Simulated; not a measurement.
## Cl on the 1x1 (10-10) surface of wurtzite ZnO (cut with top plane O + Zn), one in a 2x1 cell, started at the site 'top Zn #2'

Host crystal: wurtzite ZnO, with a band gap (PBE, scalar-relativistic without spin-orbit coupling).

All values below come from r2SCAN, at the PBE geometry and the start's symmetry (plane waves to 500 eV, PAW).

Slab: 33 atoms, 9.4 Å thick at the start under the adsorbate (thin: gaps and levels are the slab's own); k 3x4x1, smearing 0.01 eV, dipole-corrected; single point; on the structure that PBE left under its start's symmetry; spin-polarised, ending with about 0.8 μB a cell, a value that depends on the mesh; orders that need a larger cell were not tried, no spin-orbit, no U, no dispersion correction. The slab shows no gap over 0.04 eV on its mesh. The program's check for a lower electronic state was not made. It is one chosen start, not shown to be the lowest state of the adsorbate.

| Property | Result |
|---|---|
| adsorption energy against ½ Cl2(g) at the same level | -0.48 eV |
| change of the step from the bottom to the top vacuum level, against the clean slab | 1.41 eV |
| height of the binding atom over the mean of the host atoms within 0.3 Å of the top one | 3.573 bohr |
| nearest host atoms of the binding atom | Zn at 2.38 Å, Zn at 2.38 Å, O at 2.94 Å |

A negative adsorption energy means that the adsorbate is more stable on the surface than in its reference.
